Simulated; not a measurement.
**A computed series for Gd: response to strain**

The parent structure is Gd in the hcp (Mg type) structure (space group P6_3/mmc, No. 194; a = 3.6553 Å, c = 5.8481 Å; ferromagnetic; relaxed with 0.1 eV smearing). Axes: x lies along a and z along c of the hexagonal cell.

Strains are applied to the cell and any free atomic positions relax; under biaxial strain the out-of-plane vector relaxes too; under stress the whole cell relaxes.

The values are results of plane-wave PAW DFT at the PBE level (unnamed code 420 eV), spin-orbit coupling left out, earlier PAW set, not measurements.

Notes on the quantities. energy relative to the base: free energy F; pressure: mean of the normal stresses, compression positive.

| variant | energy relative to the base | volume per atom | pressure | largest site moment |
|---|---|---|---|---|
| base | 0 meV/atom | 33.84 Å³ | 0.0 GPa | 7.32 μB |
| biaxial strain +3.31 %, plane normal [001], relaxed out of plane | – | [?] | -1.5 GPa | 7.30 μB |
| biaxial strain +3.98 %, plane normal [001], relaxed out of plane | – | [?] | -1.8 GPa | 7.30 μB |
| isotropic strain +0.34 % | +0.3 meV/atom | 34.18 Å³ | -0.3 GPa | 7.32 μB |
| uniaxial strain ε_xx = −4.58 % | +15 meV/atom | 32.29 Å³ | 1.6 GPa | 7.29 μB |
| uniaxial strain ε_xx = +0.91 % | +0.5 meV/atom | 34.14 Å³ | -0.3 GPa | 7.32 μB |
| uniaxial strain ε_zz = +3.15 % | [?] | 34.90 Å³ | -0.9 GPa | 7.34 μB |
| tensor shear ε_yz = +2.39 % | +5.1 meV/atom | 33.82 Å³ | 0.0 GPa | 7.30 μB |
| uniaxial stress, 0.5 GPa tension along x | +0.5 meV/atom | 34.02 Å³ | – | 7.32 μB |

Task: Complete the table.

Result: 
- biaxial strain +3.31 %, plane normal [001], relaxed out of plane, volume per atom: 35.66 Å³
- biaxial strain +3.98 %, plane normal [001], relaxed out of plane, volume per atom: 36.03 Å³
- uniaxial strain ε_zz = +3.15 %, energy relative to the base: +6.7 meV/atom

Other magnetic orders, which the real material may have, were not ruled out. The state of the 4f shell was not checked for lower solutions. Stability under load was not tested beyond the relaxation.
